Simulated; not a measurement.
## FeSi (space group P2_13, No. 198; ferromagnetic)

```xyz
8
Lattice="4.4313 0.0000 0.0000 0.0000 4.4313 0.0000 0.0000 0.0000 4.4313" Properties=species:S:1:pos:R:3 pbc="T T T"
Fe     0.6163     0.6163     0.6163
Fe     2.8320     1.5993     3.8150
Fe     3.8150     2.8320     1.5993
Fe     1.5993     3.8150     2.8320
Si     3.7441     3.7441     3.7441
Si     1.5285     2.9028     0.6872
Si     0.6872     1.5285     2.9028
Si     2.9028     0.6872     1.5285
```

The values are results of Kohn–Sham DFT with the r2SCAN functional, run with PAW and 500 eV plane waves, without spin-orbit coupling, not measurements. Settings: 11×11×11 k-points, 0.05 eV Fermi–Dirac smearing.

```yaml
volume_per_atom: 10.88 Å³
density: 6.41 g/cm³
band_gap: zero
magnetic_state: ferromagnetic
total_energy: -2562.755 eV/atom (σ→0; compares only within this code and set-up)
```

Real FeSi is a narrow-gap semiconductor without magnetic order at low temperature, so the ferromagnetic metal found here disagrees with experiment. The non-magnetic state and other magnetic orders were not compared. Stability against distortions was not tested.
